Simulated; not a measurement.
This concerns the surface energy of the Ta(110) slab, the mean of its two faces. Reaction: 6 Ta (bcc) → cell A.

A: a slab of Ta (bcc, Im-3m) cut along (110), 6 atoms, oblique cell of 2.88 × 4.70 Å (7.8 Å²), symmetry Cmme, 11.5 Å thick under 16 Å of vacuum, in-plane vectors held at the crystal's; planes from bottom to top: Ta × 6; all atoms within 0.5 Å of the crystal's sites, so no reconstruction; spin state with PBE: run without spin.

Method: PAW, neutral cells at 0 K with nuclei at rest, on structures from PBE. The program runs with its default PAW set. Other levels take these structures. The lattices are those relaxed with PBE, so at other levels the solids can be strained, which adds to the spread. A dispersion term (D3(BJ), or D4 for r2SCAN) was computed beside these levels and is taken off wherever the name lacks it. Spin-orbit coupling is left out.

Measured surface energy, not of this face alone: 2.90 J/m² (averaged over many facets (from liquid surface tension); as tabulated in arXiv:1904.00263). It is no value for one ideal face, so it sets the scale and ranks no level.

Task: What do the levels (PBE, LDA, PBEsol, RPBE, r2SCAN) give beside the measured value?

Result: 
| Level | computed (J/m²) | computed less measured |
|---|---|---|
| PBE | 2.37 | -0.53 |
| LDA | 2.66 | -0.24 |
| PBEsol | 2.60 | -0.30 |
| RPBE | 2.23 | -0.67 |
| r2SCAN | 2.58 | -0.32 |

The levels span 0.43 J/m², from RPBE (2.23) to LDA (2.66).
